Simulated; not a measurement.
## Element substitutions in CsH

Start from CsH in the CsCl type structure (space group Pm-3m, No. 221; a model cell, its experimental status unchecked).

```yaml
crystal:
  lattice:
    - [3.85472, 0.00000, 0.00000]
    - [0.00000, 3.85472, 0.00000]
    - [0.00000, 0.00000, 3.85472]
  atoms:
    - { symbol: Cs, position: [0.00000, 0.00000, 0.00000] }
    - { symbol: H, position: [0.50000, 0.50000, 0.50000] }
```

Each row replaces one element on all its sites; cell and atoms are relaxed.

Method: plane-wave PAW DFT at the PBE level (unnamed code 420 eV), without spin-orbit coupling.

```json
[
 {"change": "base", "band gap": "2.61 eV", "lattice parameter a": "3.855 Å"},
 {"change": "Cs → Li", "band gap": "0.71 eV", "lattice parameter a": "2.507 Å"},
 {"change": "H → K", "band gap": "zero", "lattice parameter a": "5.723 Å"},
 {"change": "H → Rb", "band gap": "zero", "lattice parameter a": "5.904 Å"},
 {"change": "Cs → La", "band gap": "zero", "lattice parameter a": "3.263 Å"}
]
```

Stability against distortions was not tested. As relaxed here, LiH, CsK, CsRb and LaH are hypothetical phases, not in the database extracts checked. All final runs are without spin polarisation.
